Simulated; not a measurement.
Base system: ZnSe in the zinc blende structure (space group F-43m, No. 216; a = 5.7330 Å). Axes: x, y, z lie along the cube axes.

Computed with PBE, PAW, 420 eV (no SOC).

The change: uniaxial strain ε_zz = −3.00 %, all other strain components held at zero, atoms relaxed at fixed cell.

Problem. Predict the stress tensor and what it implies for the stiffness.

Solution. Stress of the strained cell less that of the base (GPa, compression positive):
```
   1.51    0.00    0.00
   0.00    1.51    0.00
   0.00    0.00    2.48
```

Then −Δσ_ii/ε with ε = -0.0300 gives secant stiffness values (nonlinear terms included at this strain): C33 ≈ 83 GPa, C13 ≈ 50 GPa and C23 ≈ 50 GPa.

As a check, the harmonic strain energy −½ V₀ Δσ:ε is 5.5 meV/atom; the computed energy rise is 5.4 meV/atom.

No phonon test of stability was made.
